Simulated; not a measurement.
Defect migration in Li2ZrO3 (C2/c): O vacancy, charge state +2. Level of theory: PBE, PAW (plane waves to 420 eV).

Settings: 96 host sites, the relaxed PBE lattice, the Γ point alone, smearing 0.01 eV, spin-restricted, no image-charge correction. Energies are static. The charge state is imposed; whether it is stable for some Fermi level was not computed. Forms of the defect that were not tried may lie lower.

Barriers: single points on a 2×2×2 k-point mesh shifted by half a step at the bands' geometries (they differ from the bands' own by up to 0.06 eV, and are uncertain by about as much).

A. one O atom jumps into the vacancy from a nearby O site; the atom moves 2.56 Å along (0.04, 0.28, 0.00) of the unit cell; from a vacant O site with 6 nearest neighbours to a vacant O site with 5 nearest neighbours; the moving atom starts with neighbours Li at 1.96, Li at 2.15, Li at 2.28; Zr at 2.11, Zr at 2.15 Å and ends with Li at 2.02, Li at 2.26, Li at 2.32, Li at 2.56; Zr at 2.06, Zr at 2.11 Å; the start lies 0.52 eV above the lowest site run; saddle order not checked.
B. one O atom jumps into the vacancy from a nearby O site; the atom moves 2.89 Å along (-0.46, -0.17, -0.04) of the unit cell; from a vacant O site with 6 nearest neighbours to a vacant O site with 5 nearest neighbours; the moving atom starts with neighbours Li at 2.12, Li at 2.15, Li at 2.34, Li at 2.48; Zr at 2.08, Zr at 2.13 Å and ends with Li at 2.12, Li at 2.14, Li at 2.19; Zr at 2.07, Zr at 2.10 Å; the start lies 0.52 eV above the lowest site run; saddle order not checked.
C. one O atom jumps into the vacancy from a nearby O site; the atom moves 2.15 Å along (-0.35, 0.11, -0.02) of the unit cell; the moving atom starts with neighbours Li at 2.07, Li at 2.22, Li at 2.60; 2 Zr at 2.05 Å and ends with Li at 2.07, Li at 2.22, Li at 2.60; 2 Zr at 2.05 Å; saddle order not checked, on a symmetry element.
D. one O atom jumps into the vacancy from a nearby O site; the atom moves 2.88 Å along (-0.44, 0.00, -0.50) of the unit cell; the moving atom starts with neighbours Li at 2.09, Li at 2.12, Li at 2.18, Li at 2.28; 2 Zr at 2.13 Å and ends with Li at 2.09, Li at 2.12, Li at 2.18, Li at 2.28; 2 Zr at 2.13 Å; saddle order not checked.
E. one O atom jumps into the vacancy from a nearby O site; the atom moves 2.89 Å along (-0.02, 0.13, 0.47) of the unit cell; the moving atom starts with neighbours Li at 2.04, Li at 2.10, Li at 2.17, Li at 2.39; Zr at 2.13, Zr at 2.14 Å and ends with Li at 2.00, Li at 2.15, Li at 2.53; Zr at 2.04, Zr at 2.15 Å; saddle order not checked.

A band can be held on a symmetry element, so unchecked saddle points there may be too high.

**Question.** Rank these by forward barrier (lowest first), as PBE, PAW gives it.

**Answer.** C (0.48 eV), A (0.92 eV), B (1.04 eV), E (1.15 eV), D (1.30 eV)
